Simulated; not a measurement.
Take SnS2 in the CdI2 type structure (space group P-3m1, No. 164; layered, stacked along the Cartesian z axis) as the base.

```xyz
3
Lattice="3.6260 0.0000 0.0000 -1.8130 3.1402 0.0000 0.0000 0.0000 5.5735" Properties=species:S:1:pos:R:3 pbc="T T T"
Sn     0.0000     0.0000     0.0000
S      0.0000     2.0935     1.4737
S      1.8130     1.0467     4.0998
```

Cartesian axes are those of the cell as printed.

Computed with PBEsol-D3(BJ) (PAW, no SOC), earlier PAW set.

Base values:

- Band gap = 0.96 eV
- Width of the top valence band = 2.13 eV
- Gap character = indirect, K–Γ (87 % along) → k = (0, 0.455, 1/3) in the run's primitive reciprocal basis

Perturbation: biaxial strain −2.67 %, plane normal [001], relaxed out of plane (Cartesian); in-plane vectors clamped, the third vector and the atoms free.

Q: How does this affect the in-plane stress, band gap, width of the top valence band, ratio −ε⊥/ε∥ and gap character?

A: The mean in-plane stress (compression positive) amounts to +4.7 GPa; the band gap increases by 0.23 eV (0.96 eV → 1.19 eV); the width of the top valence band decreases by 0.115 eV (2.13 eV → 2.01 eV); the ratio −ε⊥/ε∥ is 0.91; the gap stays indirect: the valence-band maximum moves from 87 % to 80 % along K–Γ, while the conduction-band minimum stays at the k-mesh point equivalent to (0, 0.455, 1/3) of the base.

Whether these cells are dynamically stable was not tested.
